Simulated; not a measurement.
Consider Sr in the fcc (Cu type) structure (space group Fm-3m, No. 225; a = 5.923 Å).

The other end (x = 1) is Ca in the fcc (Cu type) structure (space group Fm-3m, No. 225): 40.58 Å³/atom, gap zero.

All numbers come from PBEsol, no spin-orbit coupling.

Before the change:

| Property | Value |
|---|---|
| Volume per atom | 51.93 Å³ |

Modification: Ca replaces 66.7 % of the Sr, ordered in a cell of 3 atoms (starting symmetry I4/mmm) and fully relaxed.

Starting cell:

```xyz
3
Lattice="0.0000 -2.8098 -2.8098 0.0000 -2.8098 2.8098 -8.4295 2.8098 0.0000" Properties=species:S:1:pos:R:3 pbc="T T T"
Ca     0.0000     0.0000     0.0000
Sr    -5.6197     0.0000     0.0000
Ca    -2.8098    -2.8098     0.0000
```

Question: How does this affect the mixing energy and volume per atom?

Answer: The mixing energy amounts to +0.01 eV/atom (to 0.01 eV only: unlike meshes or grids); the volume per atom decreases by 7.74 Å³, from 51.93 Å³ to 44.19 Å³.

These are small ordered cells, not random alloys; other orderings at the same x differ. Whether these cells are dynamically stable was not tested.
